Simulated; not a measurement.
# Point defect F interstitial in metastable alpha Ga2O3

The numbers are results of PBE, PAW (plane waves to 420 eV), not measurements. A supercell of 120 sites (2×2×1 repeats of a cell of 30 atoms) was used; the energies come from a 2×2×2 Γ-centred sampling of its zone. Site at the start: void with 3O nearest. Energies of charged states are corrected for periodic images (point charge plus alignment at distant sites). Dielectric constants: PBE linear response of the host. Host gap at this level: 2.40 eV. A cell of this size leaves errors of a few tenths of an eV. PBE underestimates the host's gap, which shifts levels and can delocalise carriers. Spin–orbit coupling is left out. Each state is the lowest found from its start.

In at least one state atoms left their starting sites on relaxation (a large move, or an atom on the emptied site), so the name describes the start.

The name describes the start; the neighbours show where the atoms ended.

Charges with a result: +1, 0, −1. Others weren't obtained, and one of them could lie lower, also by skipping a charge.

```tsv
charge	moment (μB)	point group	largest move off a lattice site (Å)	neighbours of the last F atom of the defect at the end (Å)	image correction with alignment (eV)
+1	not spin-polarised	C1	1.77	Ga 1.93, Ga 2.02, O 2.19	0.17
0	1.0	C1	0.55	Ga 1.84, O 1.95, O 2.36, O 2.37, O 2.37, O 2.39, Ga 2.42	0.00
−1	not spin-polarised	C3i	0.21	Ga 1.91, Ga 1.91	0.04
```

Point groups are those of the whole cell at tolerances of 0.03 and 0.1 Å ("near" where only the looser one holds); none is given for unsettled states.

No other site or start that was run ended lower by more than 0.1 eV.

Transition levels above the valence-band maximum: ε(+1/0) = 2.11 eV; ε(0/−1) = 0.80 eV. On the lower envelope of the bound states, inside the gap: (+1/−1) at 1.46 eV; the others aren't thermodynamic.

Flagged in the runs: a doubtful potential alignment, a host whose relaxation on this sampling wasn't shown to rest.
